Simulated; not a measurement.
## AgI, pressure series

Consider AgI in the rock salt structure (space group Fm-3m, No. 225; a model cell, its experimental status unchecked).

```xyz
2
Lattice="0.0000 3.0156 3.0156 3.0156 0.0000 3.0156 3.0156 3.0156 0.0000" Properties=species:S:1:pos:R:3 pbc="T T T"
Ag     3.0156     3.0156     3.0156
I      0.0000     0.0000     0.0000
```

Cell and atoms are relaxed at each pressure.

Levels (PAW): PBE-D3(BJ) (420 eV, spin-orbit coupling left out); HSE06 (420 eV, no spin-orbit coupling); PBE+SOC (420 eV, spin-orbit coupling included).

Band gaps by level, all at the geometries relaxed with PBE-D3(BJ):

```csv
case,PBE-D3(BJ),HSE06,PBE+SOC
base,0.55 eV,1.68 eV,0.31 eV
pressure −2 GPa,0.70 eV,…,0.45 eV
pressure −1 GPa,0.62 eV,1.76 eV,0.38 eV
pressure 0.7 GPa,0.51 eV,1.63 eV,0.27 eV
pressure 3 GPa,0.38 eV,1.48 eV,0.14 eV
pressure 5 GPa,0.29 eV,1.37 eV,zero
pressure 7.5 GPa,0.19 eV,…,zero
pressure 10 GPa,0.09 eV,1.15 eV,zero
```

Question: Some entries are withheld; estimate them.

Answer: 
- pressure −2 GPa, HSE06: 1.84 eV
- pressure 7.5 GPa, HSE06: 1.25 eV

Single points use the geometry relaxed with PBE-D3(BJ). HSE06 was sampled on its mesh, a few special points and the semilocal edge points, so its gap is an upper bound. A case with no gap was solved on a k-mesh chosen for an insulator, which is coarse for it. Differences between runs with and without spin-orbit coupling are approximate. With I present, leaving out spin-orbit coupling can change the band edges. Load acts through the strain it causes; cell and atoms are relaxed under it. Stability against distortions was not tested. No other phases were tried under pressure. The base started in Pnma and relaxed to Fm-3m at this level. Gaps under 0.05 eV, about the width of the smearing, are given as zero. This is not the structure that AgI has at room temperature and ambient pressure. A zero or small gap of AgI under pressure 5 GPa, AgI under pressure 7.5 GPa, AgI under pressure 10 GPa and AgI under pressure 0.7 GPa can be the functional's error rather than a property of the material.
